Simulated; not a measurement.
The starting structures come from a database of crystals and need not be the phases stable at ambient conditions.

By PBEsol, the system below comes out a metal.

Without scattering a metal conducts by its projected Fermi surface.

```yaml
crystal:
  lattice:
    - [3.09227, 0.00000, 0.00000]
    - [0.00000, 3.09227, 0.00000]
    - [0.00000, 0.00000, 3.09227]
  atoms:
    - { symbol: Mg, position: [0.00000, 0.00000, 0.00000] }
    - { symbol: Pd, position: [0.50000, 0.50000, 0.50000] }
```

Space group of this cell: Pm-3m, CsCl type. The cell is strained (all lengths scaled by 0.98); by PBEsol its mean pressure is 5.6 GPa.

The current flows along the normal of the first two printed cell vectors, the (001) plane of the conventional cell. No spin-orbit coupling; the value is a mean over 0.1 eV about the Fermi level.

Q: Compute, with PBEsol, the ballistic conductance per area.

A: 0.90 × 10¹⁵ S/m² for both spins.
